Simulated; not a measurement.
## zinc-blende BP: the defect O on the P site + B vacancy (O_P+V_B)

Level of theory: PBE, PAW (plane waves to 420 eV). Cell: 64 sites, 2×2×2 repeats of a cell of 8 atoms; final energies on a 2×2×2 shifted mesh. Sites at the start: the P site; B 1.97 Å away. Charged cells carry a point-charge image correction with potential alignment at far atoms. Dielectric constants: PBE linear response of the host. Host gap at this level: 1.25 eV. A cell of this size leaves errors of a few tenths of an eV. PBE underestimates the host's gap, which shifts levels and can delocalise carriers. Spin–orbit coupling is left out. Each state is the lowest found from its start.

Formation energies E_f are given with the Fermi level at the valence-band maximum. Chemical conditions: B-richest allowed (Δμ(B) = -0.24 eV, Δμ(P) = -0.61 eV, Δμ(O) = -3.78 eV, bounded by B6P (R-3m), B2O3 (P3_121); only phases computed here count, gases as isolated molecules at 0 K); P-rich (Δμ(B) = -0.86 eV, Δμ(P) = 0.00 eV, Δμ(O) = -3.37 eV, bounded by B2O3 (P3_121); only phases computed here count, gases as isolated molecules at 0 K). Reference phases: B: alpha boron, O: O2 molecule in a box, P: black phosphorus.

The name describes the start; the neighbours show where the atoms ended.

Charges with a result: 0, −1, −2. Others weren't obtained, and one of them could lie lower, also by skipping a charge.

```json
[
 {"charge": "0†", "moment (μB)": "fractional", "largest move off a lattice site (Å)": "0.39", "neighbours of the last O atom of the defect at the end (Å)": "B 1.65, B 1.65, B 1.65, P 2.91, P 2.91, P 2.91", "image correction with alignment (eV)": "0.00", "E_f, B-richest allowed (eV)": "5.36", "E_f, P-rich (eV)": "4.95", "above the lowest spin state (eV)": "0.00"},
 {"charge": "0†", "moment (μB)": "not spin-polarised", "largest move off a lattice site (Å)": "0.40", "neighbours of the last O atom of the defect at the end (Å)": "B 1.65, B 1.65, B 1.65, P 2.91, P 2.91, P 2.91", "image correction with alignment (eV)": "0.00", "E_f, B-richest allowed (eV)": "5.37", "E_f, P-rich (eV)": "4.96", "above the lowest spin state (eV)": "0.01"},
 {"charge": "−1†", "moment (μB)": "1.0", "largest move off a lattice site (Å)": "0.40", "neighbours of the last O atom of the defect at the end (Å)": "B 1.65, B 1.65, B 1.65, P 2.90, P 2.90, P 2.90", "image correction with alignment (eV)": "0.52", "E_f, B-richest allowed (eV)": "–", "E_f, P-rich (eV)": "–", "above the lowest spin state (eV)": "0.00"},
 {"charge": "−2†", "moment (μB)": "0.0", "largest move off a lattice site (Å)": "0.40", "neighbours of the last O atom of the defect at the end (Å)": "B 1.65, B 1.65, B 1.65, P 2.90, P 2.90, P 2.90", "image correction with alignment (eV)": "1.40", "E_f, B-richest allowed (eV)": "–", "E_f, P-rich (eV)": "–", "above the lowest spin state (eV)": "0.00"},
 {"charge": "−2†", "moment (μB)": "not spin-polarised", "largest move off a lattice site (Å)": "0.40", "neighbours of the last O atom of the defect at the end (Å)": "B 1.65, B 1.65, B 1.65, P 2.90, P 2.90, P 2.90", "image correction with alignment (eV)": "1.40", "E_f, B-richest allowed (eV)": "–", "E_f, P-rich (eV)": "–", "above the lowest spin state (eV)": "0.00"}
]
```

† Not settled in this cell, so no level is given: charge 0: fractional moment, a level filled in part; charge −1: a level filled in part; charge −2: level within 0.1 eV of a band edge or past it.

Starting moments that weren't kept: charge 0 began with 2 μB and ended with 0.5; charge −2 began with 2 μB and ended with 0.0.

Flagged in the runs: a doubtful potential alignment, a strain field that reaches the edge of the cell.

All states together cost around 30 core-minutes (rough).
